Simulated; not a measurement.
A calculation on CsCl-type TiCo returned lattice constant a 2.933 Å, formation enthalpy -0.406 eV/atom.

For reference: lattice constant a 2.995 Å (measured, room temperature, not corrected to a static lattice; as tabulated in Yamada et al. (2019), arXiv:1910.09660); formation enthalpy -0.428 ± 0.009 eV/atom (measured, 298 K, copied from a table, unchecked, not corrected to a static lattice; as tabulated in Wang et al. (2021), doi:10.1038/s41598-021-94550-5).

Task: Which level of theory produced these numbers?
(A) PBEsol
(B) PBE
(C) rVV10
(D) LDA

Result: A, PBEsol

The others give: LDA 2.902 Å, -0.450 eV/atom; PBE 2.972 Å, -0.381 eV/atom; rVV10 2.983 Å, -0.395 eV/atom.

Unless a cell is named, each level is at its own relaxed cell (LDA 12.21, PBE 13.12, PBEsol 12.62, rVV10 13.27 Å³/atom).

The crystal itself was run without spin with LDA, PBE, rVV10, PBEsol.

The program's density-functional and Hartree–Fock values are scalar-relativistic unless marked +SOC, with PAW data made under PBE.
